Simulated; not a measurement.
**Ru (model structure, from the diamond type, Fd-3m, No. 227): cohesive energy by level of theory**

No measured value is used here.

```json
[
 {"level (code)": "LDA", "value (eV/atom)": "7.39", "cell (Å³/atom)": "19.20"},
 {"level (code)": "PBE", "value (eV/atom)": "…", "cell (Å³/atom)": "20.28"},
 {"level (code)": "PBEsol", "value (eV/atom)": "6.40", "cell (Å³/atom)": "19.58"},
 {"level (code)": "r²SCAN", "value (eV/atom)": "5.13", "cell (Å³/atom)": "19.83"}
]
```

Task: Complete the blanks.

Result: 
- PBE, value (eV/atom): 5.57

LDA, PBE, PBEsol, r²SCAN: the crystal was run without spin polarisation, so a magnetic state can have been missed; the free atom was run with it (moment 4 μB). Each level is taken at its own relaxed cell. Cutoffs differ between the levels. The program's density-functional and Hartree–Fock values are scalar-relativistic unless marked +SOC, with PAW data made under PBE.

A model structure was made by putting elements into a prototype or built by hand; it is no filed structure, need not be a known phase, and can be a saddle point held by its symmetry.
